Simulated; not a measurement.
The parent structure is SnO₂ (space group P4_2/nmc, No. 137; a = 3.5578 Å, c = 5.4027 Å; a hypothetical phase, not in the database extracts checked).

One thing is altered: cell and atoms relaxed at a pressure of 3 GPa.

Levels (PAW): PBEsol (420 eV, scalar-relativistic without spin-orbit coupling); PBEsol+SOC (420 eV, spin-orbit coupling included).

The geometry is relaxed with PBEsol.

PBEsol smallest direct gap: 1.16 eV
PBEsol band gap: 1.03 eV
PBEsol pressure: 3.00 GPa
PBEsol gap character: indirect, M → Γ

With PBEsol+SOC at the same geometry, the smallest direct gap is still 1.16 eV; the band gap stays 1.03 eV; the pressure shrinks by 0.06 GPa (3.00 GPa → 2.94 GPa); the gap character remains indirect, M → Γ.

Single points use the geometry relaxed with PBEsol. Differences between runs with and without spin-orbit coupling are approximate. Load acts through the strain it causes; cell and atoms are relaxed under it. Stability against distortions was not tested. No dispersion term is included in the PBEsol runs.
